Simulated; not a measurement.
# YN under a change: biaxial strain −2.00 %, plane normal [001], relaxed out of plane

The reference is YN in the rock salt structure (space group Fm-3m, No. 225; a = 4.906 Å). Axes: x, y, z lie along the cube axes.

The change: biaxial strain −2.00 %, plane normal [001], relaxed out of plane (Cartesian); in-plane vectors clamped, the third vector and the atoms free.

Computed with PBE, PAW, 420 eV (without spin-orbit coupling). k-mesh 12×12×12 (Γ-centred); smearing 0.05 eV (Fermi–Dirac).

The volume per atom decreases by 0.43 Å³ (14.76 Å³ → 14.33 Å³) and the space group changes from Fm-3m (No. 225) to I4/mmm (No. 139). The energy increases by 14 meV/atom and the pressure (mean of the normal stresses, compression positive) goes from zero to 5.37 GPa. The band gap falls by 0.12 eV to 0.09 eV and the gap character comes out as indirect, Γ → X. The smallest direct gap drops by 0.15 eV to 0.46 eV and the valence-band top at Γ (three highest levels, from the VBM) becomes 0.00, 0.00, -0.14 eV (base: 0.00, 0.00, 0.00 eV). The valley order (the lowest conduction-band minima on the path, energy above the VBM, named in the base's zone) changes from X along ⟨100⟩ 0.21 eV to X along [100] 0.09 eV; X along [001] 0.17 eV and the out-of-plane strain is +1.09 %. The ratio −ε⊥/ε∥ is 0.55.

Whether these cells are dynamically stable was not tested. The zero or small gap of YN can change with the level of theory. Labels are those of the standard path for the cell's own space group.
